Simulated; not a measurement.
**bcc Mo (0 0 1) on polar orthorhombic HfO2 (1 0 0) (film strained to the substrate, started from cuts of the bulks and a machine-learned relaxation; slabs Hf20O44 and Mo30, which can lie off the formulas)**

A periodic stack without vacuum, bcc Mo (0 0 1) on polar orthorhombic HfO2 (1 0 0) (film strained to the substrate, started from cuts of the bulks and a machine-learned relaxation; slabs Hf20O44 and Mo30, which can lie off the formulas): substrate slab Hf20O44, film Mo30, surface cells [[-1, 1], [-1, -1]] and [[-2, 1], [-1, -2]], film strained by +1.4 and +2.1 %, outermost planes O/O and Mo/Mo as cut, which need not be the usual terminations and can put a slab off its formula.

The start was prepared with a machine-learned potential, and the result is one local minimum, with the in-plane cell held and forces under 0.04 eV/Å; the film can end far from its bulk form.

Calculation: PBE (plane waves to 420 eV, PAW). No spin–orbit coupling; the runs are not spin-polarised; PBE gaps are too small against experiment. Its k-point mesh 4×4×1, Fermi–Dirac width 0.05 eV.

The interface area is 51.7 Å². The period is 24.16 Å and the heights between the nearest atoms of the two slabs at the two interfaces comes out as 1.09 and 1.36 Å. The Hf–Mo contacts across the interfaces within 1.22 times the sum of covalent radii is 21, mean 3.50 Å and the Mo–O contacts across the interfaces within 1.22 times the sum of covalent radii comes out as 19, mean 2.17 Å.

```xyz
94
Lattice="7.1914 0.0006 0.0439 -0.0455 7.1915 -0.0487 2.5606 -3.1753 24.1995" Properties=species:S:1:pos:R:3 pbc="T T T"
Hf     1.9824    -0.0870     2.1284
Hf     5.9676     3.5817     2.0786
Hf     3.7378     5.2647     4.4168
Hf     7.3479     1.6712     4.5142
Hf     5.5014    -0.2571     1.9724
Hf     2.4552     3.2290     1.8853
Hf     3.6154     1.6139     4.8482
Hf     7.1919     5.2211     4.8843
O      0.7071    -0.2995     3.8812
O      4.0844     3.3011     3.6672
O      2.6001     5.1629     2.5067
O      6.1800     1.5528     2.6468
O      5.6156     1.1394     5.4083
O      2.0200     4.7434     5.3622
O      4.2869     2.8647     0.9173
O      0.1894     6.5409     1.1770
O      3.8057     7.3563     0.8110
O      7.7532     3.6565     1.1171
O      1.7823     1.4950     0.6482
O      5.3243     5.1373     0.6930
O      2.0669     1.7326     3.2335
O      5.6720     5.3471     3.2682
O      3.8680    -0.0479     3.5599
O      7.3569     3.5427     3.7011
Hf     1.9247    -0.0233     7.5210
Hf     5.4957     3.6063     7.5114
Hf     3.6858     5.3952     9.8361
Hf     7.3134     1.8072     9.8204
Hf     5.4100    -0.1202     7.2082
Hf     1.8197     3.4717     7.1435
Hf     3.6652     1.7059    10.2234
Hf     7.2007     5.2870    10.2102
O      7.7979    -0.1992     9.3141
O      4.1722     3.4117     9.2685
O      2.4056     5.1856     8.1040
O      5.9797     1.6156     8.1231
O      5.6322     1.1834    10.8674
O      1.9662     5.0141    10.9466
O      3.8144     2.9616     6.5267
O      7.3957    -0.6352     6.6415
O      3.5662    -0.1587     6.2258
O      7.1495     3.4361     6.2683
O      1.7461     1.5916     5.8366
O      5.2886     5.1709     5.8521
O      1.9422     1.8453     8.4360
O      5.5169     5.4605     8.5000
O      3.7645     0.0634     8.9013
O      7.3745     3.6928     8.8650
Hf     2.0547    -0.6592    12.7843
Hf     5.5524     3.5627    12.7743
Hf     5.4305    -0.1080    12.5969
Hf     1.6953     2.9976    12.6287
O      2.3652     4.7410    13.6333
O      5.2987     1.6195    13.6628
O      3.7276     2.9459    12.0007
O      7.3580    -0.6385    12.1077
O      3.6125    -0.1890    11.5800
O      7.1244     3.3482    11.4418
O      1.7749     1.6542    11.0071
O      5.3325     5.1855    11.1344
O      1.6736     1.1965    13.6496
O      5.4614     5.3653    13.7192
O      3.5832    -0.2762    14.5205
O      7.2768     3.3723    13.9248
Mo     6.5048     1.1344    17.1799
Mo     7.9254    -1.6918    17.2112
Mo     3.6290    -0.2730    17.3304
Mo     5.0059     3.9967    17.1468
Mo     2.1933     2.6144    17.1491
Mo     5.4604    -1.2256    15.7156
Mo     7.2234     3.2994    15.8774
Mo     2.7444     5.0613    15.6269
Mo     4.5516     1.5217    15.6051
Mo     8.9980     0.6317    15.6880
Mo     6.4894     1.1721    20.3361
Mo     7.9233    -1.6972    20.3694
Mo     3.5870    -0.2437    20.3412
Mo     4.9950     4.0293    20.3000
Mo     2.1640     2.6203    20.3138
Mo     5.7724    -1.0116    18.8448
Mo     7.1841     3.3219    18.8618
Mo     2.8348     4.7563    18.7928
Mo     4.3474     1.8887    18.8235
Mo     8.6422     0.4776    18.8569
Mo     6.5979     1.1300    23.4427
Mo     7.6094    -1.6774    23.5086
Mo     3.6111    -0.2982    23.4137
Mo     5.0525     4.2090    23.3305
Mo     9.3573     2.7488    23.4746
Mo     5.7569    -0.9875    21.8864
Mo     7.2159     3.3366    21.9075
Mo     2.8094    -2.4019    21.9568
Mo     4.3348     1.9166    21.9897
Mo     8.6265     0.4658    21.9668
```
